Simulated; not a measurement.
The parent structure is NaI in the rock salt structure (space group Fm-3m, No. 225; a = 6.5281 Å). Axes: x, y, z lie along the cube axes.

Calculations: plane-wave PAW DFT at the PBE level (unnamed code 420 eV), spin-orbit coupling left out.

Strains are applied to the cell and any free atomic positions relax.

One change was made to it. Results:

```json
[
 {"quantity": "valence-band top at Γ (three highest levels, from the VBM)", "base": "0.00, 0.00, 0.00 eV", "after": "0.00, 0.00, -0.04 eV"},
 {"quantity": "band gap", "base": "3.58 eV", "after": "3.65 eV"}
]
```

**Question.** What was done to the base?
(A) uniaxial strain ε_zz = −3.00 %
(B) uniaxial strain ε_zz = +3.00 %
(C) uniaxial strain ε_zz = −1.00 %
(D) uniaxial strain ε_zz = −0.50 %

**Answer.** A, uniaxial strain ε_zz = −3.00 %. For comparison, the band gap in the other runs: uniaxial strain ε_zz = +3.00 % gives 3.48 eV; uniaxial strain ε_zz = −1.00 % gives 3.60 eV; uniaxial strain ε_zz = −0.50 % gives 3.59 eV.

With I present, leaving out spin-orbit coupling can change the band edges. Stability against distortions was not tested.
